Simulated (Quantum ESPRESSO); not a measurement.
Input and output of a self-consistent single point for C (P-1, 2 atoms in the cell) (Quantum ESPRESSO).

Level of theory: PBE, PseudoDojo standard norm-conserving (PBE) pseudopotentials (plane waves; Quantum ESPRESSO).

The change in words: atoms moved at random. Reference geometry:
```
CELL_PARAMETERS angstrom
      0.00000     1.75545     1.75545
      1.75545     0.00000     1.75545
      1.75545     1.75545     0.00000
ATOMIC_POSITIONS crystal
  C  0.50000 0.50000 0.50000
  C  0.75000 0.75000 0.75000
```

Reference input (self-consistent single point, DFT, PBE, plane waves, PseudoDojo standard norm-conserving (PBE) pseudopotentials): ecutwfc = 85 Ry; occupations = smearing; smearing = fermi-dirac; degauss = 0.0036749 Ry; potentials = {C: C.upf}; K_POINTS = automatic 13 13 13 0 0 0; conv_thr = 1e-10 Ry; mixing_beta = 0.5. This run's input differs from it in these lines:

```diff
@@ -28,4 +28,4 @@
 ATOMIC_POSITIONS {crystal}
-C     0.50000000    0.50000000    0.50000000
-C     0.75000000    0.75000000    0.75000000
+C     0.50562400    0.49589000    0.49173000
+C     0.74437600    0.75411000    0.75827000
 K_POINTS {automatic}
```

Output (repeated stretches shortened):

```
     Self-consistent Calculation

     iteration #  1     ecut=    85.00 Ry     beta= 0.50

     total energy              =     -24.07093217 Ry
     estimated scf accuracy    <       0.12534014 Ry

     iteration #  2     ecut=    85.00 Ry     beta= 0.50

     total energy              =     -24.06711487 Ry
     estimated scf accuracy    <       0.01960854 Ry

     iteration #  3     ecut=    85.00 Ry     beta= 0.50

     total energy              =     -24.06909087 Ry
     estimated scf accuracy    <       0.00019325 Ry

   [... 4 blocks of this kind left out ...]

     iteration #  8     ecut=    85.00 Ry     beta= 0.50

     total energy              =     -24.06912797 Ry
     estimated scf accuracy    <          1.3E-10 Ry

     iteration #  9     ecut=    85.00 Ry     beta= 0.50
     End of self-consistent calculation

     Number of k-points >= 100: set verbosity='high' to print the bands.

     the Fermi energy is    17.1944 ev

!    total energy              =     -24.06912797 Ry
     estimated scf accuracy    <          4.8E-11 Ry
     smearing contrib. (-TS)   =      -0.00000000 Ry
     internal energy E=F+TS    =     -24.06912797 Ry

     convergence has been achieved in   9 iterations

     Forces acting on atoms (cartesian axes, Ry/au):

     atom    1 type  1   force =     0.06889173    0.01597860   -0.01058791
     atom    2 type  1   force =    -0.06889173   -0.01597860    0.01058791

     Total force =     0.101129     Total SCF correction =     0.000001

          total   stress  (Ry/bohr**3)                   (kbar)     P=      255.82
   0.00171110   0.00005268  -0.00006612          251.71        7.75       -9.73
   0.00005268   0.00175233  -0.00025188            7.75      257.78      -37.05
  -0.00006612  -0.00025188   0.00175368           -9.73      -37.05      257.98

   JOB DONE.
```

The run converged in 9 iterations. Against the reference run the free energy rises by 20.5 meV/atom, the pressure goes from 24.78 to 25.58 GPa, the largest force goes from 0.000 to 1.839 eV/Å and the gap on the mesh goes from 4.309 to 3.565 eV.

The starting cell comes from a database of computed structures (which also holds hypothetical and non-ambient phases and stackings), without a prior relaxation at this level. Its lattice was rescaled by a random factor within 2.5 % of one. For this run, on top of that: atoms moved at random. With a pressure of about 26 GPa the cell is away from its equilibrium volume at this level. Forces in this geometry exceed 1 eV/Å.

Cost on one core of a shared machine: roughly 60 s.
